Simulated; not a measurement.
# A computed series for PbS: response to strain

Take PbS in the rock salt structure (space group Fm-3m, No. 225; a = 5.975 Å) as the base.

Strains are applied to the cell and any free atomic positions relax.

Calculations: plane-wave PAW DFT at the r2SCAN level (unnamed code 500 eV), scalar-relativistic without spin-orbit coupling.

```csv
variant,shortest interatomic distance,band gap,electron mass
base,2.987 Å,0.69 eV,"0.19 mₑ along k, 0.17 mₑ across (at L)"
isotropic strain +0.50 %,3.002 Å,0.75 eV,"0.20 mₑ along k, 0.17 mₑ across (at L)"
isotropic strain +1.00 %,3.017 Å,?,"0.21 mₑ along k, 0.17 mₑ across (at L)"
isotropic strain +1.50 %,3.032 Å,0.84 eV,"0.22 mₑ along k, 0.17 mₑ across (at L)"
isotropic strain +2.00 %,3.047 Å,0.89 eV,"0.23 mₑ along k, 0.17 mₑ across (at L)"
isotropic strain +2.50 %,3.062 Å,0.93 eV,"0.24 mₑ along k, 0.17 mₑ across (at L)"
isotropic strain +3.00 %,3.077 Å,0.97 eV,"0.25 mₑ along k, 0.17 mₑ across (at L)"
```

Task: What belongs in the blanks?

Result: 
- isotropic strain +1.00 %, band gap: 0.80 eV

Spin-orbit coupling, missing from the scalar runs, can matter with Pb. Masses are band curvatures over ±0.01 Å⁻¹ around the edge. Along k means along the line from Γ to the band edge. Stability against distortions was not tested.
